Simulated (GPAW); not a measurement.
Band structure of PtS (P1, 4 atoms in the cell).

```
CELL_PARAMETERS angstrom
      3.49446     0.00000     0.00000
      0.00000     3.49446     0.00000
      0.00000     0.00000     6.11629
ATOMIC_POSITIONS crystal
  Pt 0.50866 0.00831 0.49944
  Pt 0.98384 0.49218 0.01744
  S  0.98922 0.00153 0.72923
  S  0.01828 0.99799 0.25389
```

Computed with LDA (Perdew-Wang 92), GPAW PAW datasets LDA (gpaw-data 1.0.1) (plane waves; GPAW).

Settings: mode = pw; ecut = 600 eV; xc = LDA; kpts = 6 6 4; mesh shift (steps) = 0 0 0; occupations.name = fermi-dirac; occupations.width = 0.02 eV; nbands = -6; convergence.bands = -4; symmetry.symmorphic = false; symmetry.tolerance = 0.0005; maxiter = 120; bandpath_npoints = 40.

The starting cell comes from a database of computed structures (which also holds hypothetical and non-ambient phases and stackings), without a prior relaxation at this level. Its atoms were displaced at random from the sites of space group no. 131. Spin-orbit coupling is off. Spin polarisation is off.

### Question
Predict the gap along the standard path and the places of the band edges.

### Answer
The gap along the path is 0.12 eV, direct at M to within 0.01 eV.

Levels in eV from the top of the valence band on the SCF mesh, bands 19 to 26:
```
point     19     20     21     22    23    24    25    26
-----  -----  -----  -----  -----  ----  ----  ----  ----
Γ      -2.05  -2.02  -1.83  -1.22  3.03  3.27  3.55  5.02
X      -2.05  -0.91  -0.70  -0.61  0.97  2.17  2.94  5.20
M      -2.24  -1.95  -0.25   0.00  0.12  1.14  3.73  5.32
Z      -2.08  -1.93  -0.59  -0.21  0.95  1.83  5.27  5.60
R      -2.03  -1.92  -1.80  -0.79  1.66  3.57  3.82  5.04
A      -1.29  -0.99  -0.42  -0.24  0.91  1.85  2.92  3.37
```
